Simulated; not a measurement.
# A computed series for AgI: thickness series

The reference is AgI in the wurtzite structure (space group P6_3mc, No. 186; a = 4.6852 Å, c = 7.6621 Å). Axes: x lies along a and z along c of the hexagonal cell.

Free-standing slabs (4 atom(s) a layer) normal to the y axis with 15 Å of vacuum; in-plane cell held at bulk.

Computed with Kohn–Sham DFT with the PBE functional, run with PAW and 420 eV plane waves, no spin-orbit coupling.

```json
[
 {"number of layers": "1", "band gap (eV)": "2.02"},
 {"number of layers": "2", "band gap (eV)": "?"},
 {"number of layers": "3", "band gap (eV)": "1.66"},
 {"number of layers": "4", "band gap (eV)": "1.58"}
]
```

Task: Fit E_g(N) = E_bulk + A N^(−s) with E_bulk = 1.37 eV, fitted as a line in log–log form to the rows shown and predict the withheld row.

Result: Least squares on the printed values gives A = 0.66 eV, s = 0.79 (largest residual 0.01 eV); this predicts 1.75 eV, and the run gives 1.78 eV, 0.03 higher.

Spin-orbit coupling, missing from the scalar runs, can matter with I. No phonon test of stability was made.
